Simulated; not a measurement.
End structure of the (100) surface of rock-salt TaC, Mg on all Ta sites of the top plane (bottom of the slab: a bare face, its two planes held):

```
CELL_PARAMETERS angstrom
      3.16473     0.00000     0.00000
      0.00000     3.16473     0.00000
      0.00000     0.00000    27.50000
ATOMIC_POSITIONS crystal
  C  0.00000 0.00000 0.29973
  Ta 0.50000 0.50000 0.29973
  C  0.50000 0.50000 0.38110
  Ta 0.00000 0.00000 0.38110
  C  0.00000 0.00000 0.46284
  Ta 0.50000 0.50000 0.46113
  C  0.50000 0.50000 0.54360
  Ta 0.00000 0.00000 0.54550
  C  0.00000 0.00000 0.62408
  Ta 0.50000 0.50000 0.63634
  C  0.50000 0.50000 0.70863
  Mg 0.00000 0.00000 0.71669
```

Slab: 12 atoms; k 12x12x1, smearing 0.1 eV, dipole-corrected; single point; on the structure that PBE left under its start's symmetry; no spin, no spin-orbit, no U. In PBE it lies 0.33 eV a 1x1 cell over the lowest computed structure of the same composition (Mg on all Ta sites of the second plane).

Task: Estimate the work function of the top face that r2SCAN, at the PBE geometry run with an electronic-structure code returns for this input.

Result: 4.20 eV
